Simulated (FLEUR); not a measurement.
# Short convergence ladders for Ru (P-3m1, 2 atoms in the cell)

```yaml
crystal:
  lattice:
    - [1.35093, -2.33989, 0.00000]
    - [1.35093, 2.33989, 0.00000]
    - [0.00000, 0.00000, 4.26716]
  atoms:
    - { symbol: Ru, position: [0.33333, 0.66667, 0.26172] }
    - { symbol: Ru, position: [0.66667, 0.33333, 0.75000] }
```

Base method: PBE, all-electron FLAPW (FLEUR), scalar-relativistic valence run with FLEUR.

Base settings: Kmax = 4.5 1/bohr; GmaxXC = 18 1/bohr; xcFunctional = pbe; jspins = 1; l_soc = F; mode = hist; fermiSmearingEnergy = 0.00367493 Htr; mesh (inpgen div1-3) = 6 6 4; inpgen gamma flag = true; Gmax = 18 1/bohr.

Core times come from one kind of shared machine, to one figure; runs under 30 s give none.

**The k-point mesh**

Moved along: kpt_gamma.

The second cell is the first with its lattice scaled by 0.98.

Only quantities that move along the ladder and can be compared are tabulated.

```tsv
kpt_div	free energy less the last step's (meV/atom)	energy of the compressed cell less the first (meV/atom)	largest difference of a force vector from the last step's (eV/Å)	core time / last (rough)
2 2 2	1021.45	159.91	0.216	–
4 4 2	-185.55	74.59	0.117	–
6 6 4	26.62	100.58	0.108	0.2
7 7 4	20.39	98.56	0.096	0.4
9 9 5	-12.10	94.67	0.045	0.4
11 11 6	2.95	96.21	0.037	0.6
13 13 8	0.00	95.77	0.000	1
```

Coarsest kpt_div that holds the free energy within 5 meV/atom: not settled: the last two steps still differ by 2.9 meV/atom, over half the tolerance, so the ladder does not show it.

Coarsest kpt_div that holds the energy of the compressed cell less the first within 1 meV/atom of the last step, with all finer ones: 11 11 6; the step before is off by 1.1 meV/atom.

Coarsest kpt_div that holds the forces within 0.02 eV/Å: not settled: the last two steps still differ by 0.037 eV/Å, over half the tolerance, so the ladder does not show it.

**The k-point mesh at a smearing width of 0.05 eV**

In this ladder: fermiSmearingEnergy = 0.00183747 Htr. Moved along: kpt_gamma.

The second cell is the first with its lattice scaled by 0.98.

Only quantities that move along the ladder and can be compared are tabulated.

| kpt_div | free energy less the last step's (meV/atom) | energy of the compressed cell less the first (meV/atom) | largest difference of a force vector from the last step's (eV/Å) | core time / last (rough) |
|---|---|---|---|---|
| 5 5 3 | -5.74 | 89.53 | 0.050 | – |
| 7 7 4 | 27.61 | 97.48 | 0.181 | 0.2 |
| 10 10 6 | 8.06 | 95.65 | 0.090 | 0.5 |
| 13 13 7 | 2.68 | 94.90 | 0.064 | 0.3 |
| 18 18 10 | 0.00 | 94.83 | 0.000 | 1 |

Coarsest kpt_div that holds the energy of the compressed cell less the first within 2 meV/atom of the last step, with all finer ones: 10 10 6; the step before is off by 2.7 meV/atom.

Coarsest kpt_div that holds the free energy within 5 meV/atom: not settled: the last two steps still differ by 2.7 meV/atom, over half the tolerance, so the ladder does not show it.

Coarsest kpt_div that holds the forces within 0.02 eV/Å: not settled: the last two steps still differ by 0.064 eV/Å, over half the tolerance, so the ladder does not show it.

**The width of Gaussian smearing**

In this ladder: mode = gauss; kpt_div = 10 10 7.

Narrow widths need finer meshes than wide ones, so the last steps can hold mesh noise.

Only quantities that move along the ladder and can be compared are tabulated; pressure and forces are left out, as mesh noise rules them at narrow widths.

```csv
fermiSmearingEnergy,total energy (no entropy term) less the last step's (meV/atom),core time / last (rough)
0.0367493 Htr,247.01,1
0.0183747 Htr,48.13,1
0.0110248 Htr,16.14,1
0.00367493 Htr,0.00,1
```

Widest fermiSmearingEnergy that holds the total energy (no entropy term) within 5 meV/atom: not settled: the last two steps still differ by 16 meV/atom, over half the tolerance, so the ladder does not show it.

On the base run: the starting cell has typed, rounded lattice constants, without a prior relaxation at this level. Its lattice was rescaled by up to half a per cent. One atom was moved a little off its site on purpose. Spin polarisation is off. Values depend on the basis (sphere radii, cutoffs, local orbitals), which need not be converged.

Left out of this page: 2 runs of the series outside the window shown, repeating another row's setting, or not comparable.
